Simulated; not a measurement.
Cell and atoms of amorphous B$_{60}$O$_{90}$:

```yaml
crystal:
  lattice:
    - [12.98454, -0.10269, 0.13052]
    - [-0.10269, 12.63640, 0.31262]
    - [0.13052, 0.31262, 12.37127]
  atoms:
    - { symbol: B, position: [0.16626, 0.79083, 0.25120] }
    - { symbol: B, position: [0.82745, 0.08432, 0.40388] }
    - { symbol: B, position: [0.40460, 0.93866, 0.60409] }
    - { symbol: B, position: [0.08985, 0.31191, 0.93499] }
    - { symbol: B, position: [0.82992, 0.45274, 0.39573] }
    - { symbol: B, position: [0.67903, 0.36931, 0.65243] }
    - { symbol: B, position: [0.60362, 0.86393, 0.23768] }
    - { symbol: B, position: [0.18935, 0.42477, 0.78643] }
    - { symbol: B, position: [0.44060, 0.28066, 0.07299] }
    - { symbol: B, position: [0.69355, 0.05622, 0.54081] }
    - { symbol: B, position: [0.99137, 0.11628, 0.51723] }
    - { symbol: B, position: [0.44460, 0.90180, 0.00004] }
    - { symbol: B, position: [0.73226, 0.31793, 0.04540] }
    - { symbol: B, position: [0.91217, 0.30417, 0.00816] }
    - { symbol: B, position: [0.13870, 0.42668, 0.35629] }
    - { symbol: B, position: [0.05936, 0.64799, 0.96436] }
    - { symbol: B, position: [0.74746, 0.54608, 0.54794] }
    - { symbol: B, position: [0.54213, 0.70779, 0.75942] }
    - { symbol: B, position: [0.18012, 0.98418, 0.22006] }
    - { symbol: B, position: [0.95279, 0.96448, 0.10464] }
    - { symbol: B, position: [0.87784, 0.96962, 0.81814] }
    - { symbol: B, position: [0.10537, 0.07362, 0.68303] }
    - { symbol: B, position: [0.36194, 0.45900, 0.06766] }
    - { symbol: B, position: [0.15284, 0.61488, 0.33982] }
    - { symbol: B, position: [0.51245, 0.57908, 0.10205] }
    - { symbol: B, position: [0.42884, 0.05640, 0.44115] }
    - { symbol: B, position: [0.22104, 0.96338, 0.57245] }
    - { symbol: B, position: [0.92029, 0.81493, 0.72560] }
    - { symbol: B, position: [0.82140, 0.52479, 0.20471] }
    - { symbol: B, position: [0.50573, 0.16576, 0.92242] }
    - { symbol: B, position: [0.24132, 0.03928, 0.39879] }
    - { symbol: B, position: [0.48076, 0.55091, 0.66529] }
    - { symbol: B, position: [0.88121, 0.14562, 0.89303] }
    - { symbol: B, position: [0.71130, 0.66845, 0.68921] }
    - { symbol: B, position: [0.88212, 0.63908, 0.05849] }
    - { symbol: B, position: [0.23634, 0.60844, 0.04278] }
    - { symbol: B, position: [0.90485, 0.35448, 0.55345] }
    - { symbol: B, position: [0.12373, 0.98767, 0.03042] }
    - { symbol: B, position: [0.99588, 0.64321, 0.78930] }
    - { symbol: B, position: [0.03140, 0.39615, 0.68199] }
    - { symbol: B, position: [0.12520, 0.12166, 0.87985] }
    - { symbol: B, position: [0.82876, 0.54228, 0.80024] }
    - { symbol: B, position: [0.29610, 0.51256, 0.40075] }
    - { symbol: B, position: [0.70078, 0.61025, 0.08701] }
    - { symbol: B, position: [0.45047, 0.22462, 0.73694] }
    - { symbol: B, position: [0.37131, 0.39835, 0.73605] }
    - { symbol: B, position: [0.78780, 0.92847, 0.65928] }
    - { symbol: B, position: [0.61035, 0.01060, 0.01406] }
    - { symbol: B, position: [0.94114, 0.10794, 0.24478] }
    - { symbol: B, position: [0.44795, 0.87615, 0.80314] }
    - { symbol: B, position: [0.58666, 0.21074, 0.60262] }
    - { symbol: B, position: [0.55310, 0.04967, 0.28740] }
    - { symbol: B, position: [0.30969, 0.77547, 0.09593] }
    - { symbol: B, position: [0.75692, 0.93106, 0.11622] }
    - { symbol: B, position: [0.90365, 0.26177, 0.72556] }
    - { symbol: B, position: [0.60116, 0.20959, 0.16372] }
    - { symbol: B, position: [0.51587, 0.67457, 0.27504] }
    - { symbol: B, position: [0.70935, 0.37845, 0.85161] }
    - { symbol: B, position: [0.46207, 0.58832, 0.46131] }
    - { symbol: B, position: [0.04290, 0.24134, 0.35944] }
    - { symbol: O, position: [0.89197, 0.19984, 0.98379] }
    - { symbol: O, position: [0.45229, 0.44607, 0.67852] }
    - { symbol: O, position: [0.56256, 0.76417, 0.23192] }
    - { symbol: O, position: [0.17621, 0.98454, 0.47210] }
    - { symbol: O, position: [0.69179, 0.26109, 0.13252] }
    - { symbol: O, position: [0.46401, 0.99006, 0.52277] }
    - { symbol: O, position: [0.50632, 0.60428, 0.75456] }
    - { symbol: O, position: [0.86410, 0.36525, 0.45361] }
    - { symbol: O, position: [0.44495, 0.92742, 0.70367] }
    - { symbol: O, position: [0.04647, 0.19901, 0.46517] }
    - { symbol: O, position: [0.15994, 0.38093, 0.88429] }
    - { symbol: O, position: [0.54852, 0.94064, 0.28718] }
    - { symbol: O, position: [0.48465, 0.22230, 0.63166] }
    - { symbol: O, position: [0.98760, 0.32122, 0.75510] }
    - { symbol: O, position: [0.24019, 0.42017, 0.38847] }
    - { symbol: O, position: [0.60220, 0.62049, 0.05300] }
    - { symbol: O, position: [0.54075, 0.92859, 0.03604] }
    - { symbol: O, position: [0.19001, 0.01111, 0.11128] }
    - { symbol: O, position: [0.13261, 0.89185, 0.26059] }
    - { symbol: O, position: [0.50587, 0.65850, 0.38515] }
    - { symbol: O, position: [0.84792, 0.08297, 0.29519] }
    - { symbol: O, position: [0.03512, 0.92607, 0.04775] }
    - { symbol: O, position: [0.22393, 0.05206, 0.28995] }
    - { symbol: O, position: [0.85251, 0.19451, 0.79638] }
    - { symbol: O, position: [0.30592, 0.69265, 0.02843] }
    - { symbol: O, position: [0.97427, 0.05630, 0.15710] }
    - { symbol: O, position: [0.12394, 0.44264, 0.70031] }
    - { symbol: O, position: [0.58093, 0.10757, 0.97346] }
    - { symbol: O, position: [0.41794, 0.92590, 0.89447] }
    - { symbol: O, position: [0.30697, 0.90176, 0.58057] }
    - { symbol: O, position: [0.44247, 0.23219, 0.97611] }
    - { symbol: O, position: [0.28968, 0.45834, 0.76593] }
    - { symbol: O, position: [0.90334, 0.07268, 0.47981] }
    - { symbol: O, position: [0.78381, 0.53664, 0.44447] }
    - { symbol: O, position: [0.63585, 0.73963, 0.71603] }
    - { symbol: O, position: [0.18416, 0.00520, 0.66525] }
    - { symbol: O, position: [0.49754, 0.15934, 0.81274] }
    - { symbol: O, position: [0.71246, 0.99576, 0.03722] }
    - { symbol: O, position: [0.72725, 0.09261, 0.43864] }
    - { symbol: O, position: [0.86066, 0.91219, 0.10942] }
    - { symbol: O, position: [0.48225, 0.77480, 0.81556] }
    - { symbol: O, position: [0.39275, 0.50849, 0.44101] }
    - { symbol: O, position: [0.49355, 0.60243, 0.56526] }
    - { symbol: O, position: [0.95957, 0.67615, 0.99040] }
    - { symbol: O, position: [0.25167, 0.76947, 0.18967] }
    - { symbol: O, position: [0.66093, 0.34371, 0.76187] }
    - { symbol: O, position: [0.93890, 0.88194, 0.80846] }
    - { symbol: O, position: [0.62648, 0.11242, 0.59931] }
    - { symbol: O, position: [0.09312, 0.52423, 0.33835] }
    - { symbol: O, position: [0.25355, 0.61023, 0.37484] }
    - { symbol: O, position: [0.37752, 0.85807, 0.07672] }
    - { symbol: O, position: [0.14726, 0.02454, 0.92592] }
    - { symbol: O, position: [0.10974, 0.20553, 0.94371] }
    - { symbol: O, position: [0.11309, 0.71050, 0.30746] }
    - { symbol: O, position: [0.73107, 0.46156, 0.62200] }
    - { symbol: O, position: [0.32747, 0.08661, 0.43974] }
    - { symbol: O, position: [0.26713, 0.50712, 0.06674] }
    - { symbol: O, position: [0.13237, 0.62717, 0.03890] }
    - { symbol: O, position: [0.86702, 0.27260, 0.62194] }
    - { symbol: O, position: [0.45389, 0.51293, 0.04403] }
    - { symbol: O, position: [0.36275, 0.35221, 0.08758] }
    - { symbol: O, position: [0.98407, 0.41984, 0.58457] }
    - { symbol: O, position: [0.67741, 0.33284, 0.95108] }
    - { symbol: O, position: [0.08286, 0.33923, 0.33553] }
    - { symbol: O, position: [0.08109, 0.64545, 0.85466] }
    - { symbol: O, position: [0.84673, 0.83878, 0.64974] }
    - { symbol: O, position: [0.83241, 0.35803, 0.05266] }
    - { symbol: O, position: [0.02128, 0.08073, 0.61800] }
    - { symbol: O, position: [0.72524, 0.95772, 0.57735] }
    - { symbol: O, position: [0.84268, 0.45375, 0.28724] }
    - { symbol: O, position: [0.60921, 0.10941, 0.21088] }
    - { symbol: O, position: [0.97358, 0.72357, 0.71614] }
    - { symbol: O, position: [0.64528, 0.30174, 0.57844] }
    - { symbol: O, position: [0.72800, 0.64470, 0.58305] }
    - { symbol: O, position: [0.00423, 0.18788, 0.27597] }
    - { symbol: O, position: [0.76550, 0.62442, 0.77296] }
    - { symbol: O, position: [0.93444, 0.55236, 0.79750] }
    - { symbol: O, position: [0.79065, 0.44833, 0.84513] }
    - { symbol: O, position: [0.00634, 0.35231, 0.98966] }
    - { symbol: O, position: [0.79695, 0.98790, 0.74969] }
    - { symbol: O, position: [0.72035, 0.54214, 0.17564] }
    - { symbol: O, position: [0.48049, 0.59969, 0.20607] }
    - { symbol: O, position: [0.50813, 0.25898, 0.15367] }
    - { symbol: O, position: [0.70259, 0.87931, 0.19853] }
    - { symbol: O, position: [0.90049, 0.03915, 0.89661] }
    - { symbol: O, position: [0.37166, 0.29137, 0.76267] }
    - { symbol: O, position: [0.10763, 0.13516, 0.77067] }
    - { symbol: O, position: [0.90200, 0.57615, 0.14933] }
    - { symbol: O, position: [0.78131, 0.66178, 0.03035] }
    - { symbol: O, position: [0.49546, 0.09923, 0.36274] }
```

Methods: PBE-D3(BJ), scalar-relativistic without spin-orbit coupling; r2SCAN, scalar-relativistic without spin-orbit coupling; HSE06-D3(BJ), scalar-relativistic without spin-orbit coupling. Neutral PBE cell, which sets geometry, pressure and energy: sampling: a 2×2×2 Γ-centred mesh; Fermi-Dirac width 0.02 eV; no spin polarisation. Exact exchange is cut at the faces of this 12 Å cell, which leaves hybrid gaps a finite-size error.

A CHGNet melt-quench gave the starting glass, which DFT then relaxed. O atoms were pushed apart under 1.9 Å during the dynamics, to hinder bonds among them. The hot cell started wider than the set density and was brought back towards it in steps. It is the lowest in DFT energy of 4 quenches. It is a model cell: composition and starting density were chosen by hand, and all elements were melted together. The geometry includes D3(BJ) dispersion. Its density started from a set value of 1.85 and ended at 1.71 g/cm³. The quench (nominally 170 K/ps over its main leg) was far faster than any real one, so the model tends to hold more defects than a real film. Values belong to this one cell and scatter from quench to quench. Volume and shape were free in the relaxation.

Question: Give the pressure, the energy against reference phases and the spacing of the highest filled and lowest empty levels.

Answer: 
```yaml
Pressure on a 2×2×2 Γ-centred mesh: -0.1 kbar
Largest force and stress component on that mesh (the relaxation ran on the zone centre alone): 0.03 eV/Å and 0.0 GPa
Energy relative to B2O3 (P3_121) (lowest mix at this level among the phases computed, not always the ambient ones): 5.6 kJ/mol of atoms
Level gap on a 2×2×2 Γ-centred mesh (PBE): 5.97 eV
Level gap at the zone centre (PBE): 5.97 eV
Level gap at the zone centre (r2SCAN): 6.58 eV
Level gap at the zone centre (HSE06): 7.69 eV
Distance between the nearest levels spread over more than a fifth of the atoms or a third of the atoms of their main element (six at least) (PBE, zone centre): 6.09 eV
```

Question: At PBE and the zone centre, how localised are the states just below and above the Fermi level (participation number: the atoms over which a state spreads)?

Answer: The highest filled state is spread over 9.7 atoms' worth, largest on O90, with weights by element (charge in smoothed Voronoi cells) O 0.94, B 0.06. The lowest empty state is spread over 126.4 atoms' worth, largest on O90, with weights by element (charge in smoothed Voronoi cells) O 0.67, B 0.33.

At PBE the levels at the filled edge of the gap are localised (band-tail or defect states).

Cut-offs for bonds: B-B 1.97 Å, B-O 1.62 Å, O-O 1.58 Å. Two cations that share two anions don't count as bonded, nor two that share one unless they lie closer than B-B 1.80 Å.
